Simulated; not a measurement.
A structure of BN 3C slid on a shuffle plane off equilibrium:

```yaml
crystal:
  lattice:
    - [2.56305, 0.00000, 0.00000]
    - [-1.28153, 2.21967, 0.00000]
    - [0.25631, 0.00000, 12.55633]
  atoms:
    - { symbol: B, position: [0.00000, 0.00000, 0.00000] }
    - { symbol: N, position: [0.98750, 0.00000, 0.12500] }
    - { symbol: B, position: [0.31667, 0.66667, 0.16667] }
    - { symbol: N, position: [0.30417, 0.66667, 0.29167] }
    - { symbol: B, position: [0.63333, 0.33334, 0.33333] }
    - { symbol: N, position: [0.62083, 0.33334, 0.45833] }
    - { symbol: B, position: [0.95000, 0.00000, 0.50000] }
    - { symbol: N, position: [0.93750, 0.00000, 0.62500] }
    - { symbol: B, position: [0.26667, 0.66667, 0.66667] }
    - { symbol: N, position: [0.25417, 0.66667, 0.79167] }
    - { symbol: B, position: [0.58333, 0.33334, 0.83333] }
    - { symbol: N, position: [0.67084, 0.33334, 0.95833] }
```

These are PBE (plane waves to 420 eV, PAW) values and carry that method's errors. Scalar-relativistic, without spin–orbit coupling. Its k-point mesh 9×9×2, Fermi–Dirac width 0.01 eV.

Question: What forces act on the atoms (eV/Å, in the order given)?

Answer: 
```csv
atom,Fx,Fy,Fz
B1,0.003,-0.054,0.023
N2,-0.125,0.000,0.032
B3,0.015,0.000,-0.017
N4,-0.010,0.000,0.018
B5,0.002,0.000,-0.017
N6,0.001,0.000,0.018
B7,0.008,0.001,-0.018
N8,0.020,0.001,0.017
B9,0.089,0.016,-0.035
N10,0.158,0.078,-0.087
B11,1.288,-0.009,0.050
N12,-1.449,-0.032,0.016
```
